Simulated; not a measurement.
## Response to strain in KTaO3

The reference is KTaO3 in the cubic perovskite structure (space group Pm-3m, No. 221; a = 3.984 Å). Axes: x, y, z lie along the cube axes.

Strains are applied to the cell, while symmetry holds every atom at its centrosymmetric site, so polar off-centring of Ta, which tension favours, is left out; under biaxial strain the out-of-plane vector relaxes too; under stress the whole cell relaxes.

All numbers come from PBEsol, PAW, 420 eV (scalar-relativistic without spin-orbit coupling), earlier PAW set.

Notes on the quantities. energy relative to the base: free energy F.

| case | energy relative to the base | gap character | volume per atom |
|---|---|---|---|
| base | 0 meV/atom | indirect, R → Γ | 12.65 Å³ |
| biaxial strain −2.97 %, plane normal [001], relaxed out of plane | +39 meV/atom | indirect, A → Γ | 12.04 Å³ |
| biaxial strain −0.72 %, plane normal [001], relaxed out of plane | +2.1 meV/atom | indirect, A → Γ | 12.50 Å³ |
| biaxial strain −1.77 %, plane normal [111], relaxed out of plane | +9.2 meV/atom | indirect, T → Γ | 12.39 Å³ |
| isotropic strain +2.27 % | +34 meV/atom | indirect, R → Γ | 13.53 Å³ |
| uniaxial strain ε_xx = +5.34 % | +42 meV/atom | indirect, A → Γ | 13.32 Å³ |
| uniaxial stress, 1 GPa tension along x | +0.1 meV/atom | indirect, A → Γ | 12.67 Å³ |

Spin-orbit coupling, missing from the scalar runs, can matter with Ta. Stability against polar or other symmetry-breaking distortions was not tested, so the stretched cells may have lower-energy structures. Labels are those of the standard path for the cell's own space group.
